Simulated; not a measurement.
## La3Tl, response to strain

Base system: La$_{3}$Tl in the Cu3Au type structure (space group Pm-3m, No. 221; a = 4.973 Å; relaxed with 0.1 eV smearing). Axes: x, y, z lie along the cube axes.

Strains are applied to the cell and any free atomic positions relax; under biaxial strain the out-of-plane vector relaxes too.

Level of theory: PBEsol/PAW, no spin-orbit coupling.

Notes on the quantities. pressure: mean of the normal stresses, compression positive; energy relative to the base: free energy F.

```csv
variant,pressure,volume per atom,energy relative to the base
base,0.0 GPa,30.75 Å³,0 meV/atom
"biaxial strain −1.09 %, plane normal [001], relaxed out of plane",?,30.42 Å³,+1.5 meV/atom
"biaxial strain +0.52 %, plane normal [001], relaxed out of plane",?,?,+0.3 meV/atom
uniaxial strain ε_zz = −1.81 %,0.8 GPa,30.19 Å³,+2.1 meV/atom
uniaxial strain ε_zz = +5.80 %,?,32.53 Å³,+19 meV/atom
```

### Question
What belongs in the blanks?

### Answer

- biaxial strain −1.09 %, plane normal [001], relaxed out of plane, pressure: 0.5 GPa
- biaxial strain +0.52 %, plane normal [001], relaxed out of plane, pressure: -0.2 GPa
- biaxial strain +0.52 %, plane normal [001], relaxed out of plane, volume per atom: 30.90 Å³
- uniaxial strain ε_zz = +5.80 %, pressure: -2.2 GPa

No phonon test of stability was made.
